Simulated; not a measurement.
Surface energy of the (21-33) surface of hcp Ti in its 1x1 cell, outermost plane spacing 0.14 Å in the ideal cut, worked from total energies, which count from the potentials' own zero.

Level of theory: RPBE, at the PBE geometry (plane waves to 420 eV, PAW).

Set-up: 26 atoms, 9.9 Å thick at the start (thin: gaps and levels are the slab's own); mesh 7x5x1; 0.1 eV smearing; dipole correction on; single point; on the structure that PBE left under its start's symmetry; no spin, no spin-orbit, no U.

```json
[
 {"quantity": "slab, Ti26", "value": "-65094.6980 eV"},
 {"quantity": "bulk cell, Ti2, on the slab's in-plane mesh", "value": "-5008.0666 eV"},
 {"quantity": "area of one face", "value": "42.559 Å²"}
]
```

What surface energy follows, as the mean over the slab's two faces?

the slab holds N = 13 bulk cells, so E(slab) − N·E(bulk) = 10.167 eV. Divided by 2A = 85.12 Å² this is 119.4 meV/Å², and with 1 eV/Å² = 16.02 J/m², γ = 1.91 J/m².
